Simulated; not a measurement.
K2NiF4: magnetic orders

The reference is K2NiF4 (space group I4/mmm, No. 139; ferromagnetic).

```
K2NiF4
1.0
   -1.99050     1.99050     6.47181
    1.99050    -1.99050     6.47181
    1.99050     1.99050    -6.47181
K Ni F
2 1 4
Direct
  0.35481   0.35481   0.00000
  0.64519   0.64519   0.00000
  0.00000   0.00000   0.00000
  0.00000   0.50000   0.50000
  0.50000   0.00000   0.50000
  0.15448   0.15448   0.00000
  0.84552   0.84552   0.00000
```

Each order is relaxed in cell and atoms; arrows give the starting signs on the magnetic atoms.

All numbers come from an electronic-structure code, r2SCAN+rVV10, PAW, cutoff 500 eV, spin-orbit coupling left out.

Notes on the quantities. gap character: in this cell's own zone, which can be folded; space group: of the atoms, moments ignored.

```tsv
case	gap character	space group	volume per atom
base	–	I4/mmm (No. 139)	14.65 Å³
↑↓ start, q = (0, 1/2, 0), 14 atoms	indirect, V₂ → M₂	Immm (No. 71)	14.61 Å³
↑↓ start, q = (0, 0, 1/2), 14 atoms	?	I4/mmm (No. 139)	?
↑↓ start, q = (1/2, 1/2, 1/2), 14 atoms	indirect, M → Z	I4/mmm (No. 139)	14.65 Å³
non-magnetic	–	I4/mmm (No. 139)	14.42 Å³
```

**Question.** Complete the table.

**Answer.** 
- ↑↓ start, q = (0, 0, 1/2), 14 atoms, gap character: indirect, Y → R
- ↑↓ start, q = (0, 0, 1/2), 14 atoms, volume per atom: 14.58 Å³

Other magnetic orders, which the real material may have, were not ruled out. Whether these cells are dynamically stable was not tested. No Hubbard U is applied, and correlation can decide whether such a compound is a metal. The ferromagnetic base has a gap too, between edges of opposite spin (a spin-flip gap), so its dash under gap character does not mean a metal. Spin-polarised in the final run: ↑↓ start, q = (0, 1/2, 0), 14 atoms, base, ↑↓ start, q = (0, 0, 1/2), 14 atoms and ↑↓ start, q = (1/2, 1/2, 1/2), 14 atoms; the other runs are not. Labels of k-points are those of the standard path for the magnetic cell, with up and down sites told apart, and not for the space group in the table.
